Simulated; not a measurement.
The starting structures come from a database of crystals and need not be the phases stable at ambient conditions.

 Where the default PAW files enter, the runs use the earlier of the program's two default sets.

By LDA and PBEsol, the system below comes out a metal.

```xyz
4
Lattice="2.8705 0.0000 0.0000 -1.4353 2.4859 0.0000 0.0000 0.0000 5.7067" Properties=species:S:1:pos:R:3 pbc="T T T"
Mo     0.0000     0.0000     0.0000
Mo     0.0000     0.0000     2.8533
N      1.4353     0.8286     1.4267
N      0.0000     1.6573     4.2800
```

Space group of this cell: P6_3/mmc, NiAs type. The cell is taken as given; by PBEsol its mean pressure is -14.0 GPa.

The current runs along the normal of the first two printed vectors, the (001) plane. All runs by the program, plane waves and PAW, without spin-orbit coupling; the base is PBEsol.

| run | mean pressure (GPa) | G/A, both spins (10¹⁵ S/m²) |
|---|---|---|
| base | -14.0 | 1.01 |
| all lengths scaled by 0.98 | 8.4 | 1.05 |
| all lengths scaled by 1.02 | -30.5 | 0.99 |
| lda in place of pbesol | -20.1 | 1.01 |
| lengths across the current scaled by 0.98, ions clamped | -0.6 | (withheld) |
| lengths across the current scaled by 1.02, ions clamped | -24.7 | 1.00 |
| lengths along the current scaled by 0.97, ions clamped | -1.8 | 1.05 |
| lengths along the current scaled by 1.03, ions clamped | -23.8 | (withheld) |

Problem. Complete the blanks.

Solution. 
- lengths across the current scaled by 0.98, ions clamped, G/A, both spins (10¹⁵ S/m²): 1.08
- lengths along the current scaled by 1.03, ions clamped, G/A, both spins (10¹⁵ S/m²): 1.08
